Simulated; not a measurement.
The reference is GeI2 in the CdI2 type structure (space group P-3m1, No. 164; a model cell).

```xyz
3
Lattice="4.2143 0.0000 0.0000 -2.1071 3.6497 0.0000 0.0000 0.0000 6.8444" Properties=species:S:1:pos:R:3 pbc="T T T"
Ge     0.0000     0.0000     0.0000
I      0.0000     2.4331     1.7540
I      2.1071     1.2166     5.0904
```

Cartesian axes are those of the cell as printed.

Computed with PBE-D3(BJ) (PAW; 420 eV plane waves; no SOC).

It is then changed as follows: tensor shear ε_xz = −0.77 % (engineering shear γ = -0.0154); the atoms relax in the strained cell.

### Question
What does the calculation give for the largest internal atomic displacement, stress and energy relative to the base after the change?

### Answer
The largest internal atomic displacement is 0.024 Å; the stress (xx, yy, zz, yz, xz, xy; compression positive) comes out as (0.01, 0.01, 0.01, -0.01, 0.10, -0.05) GPa; the energy is nearly the same.

Stability against distortions was not tested.
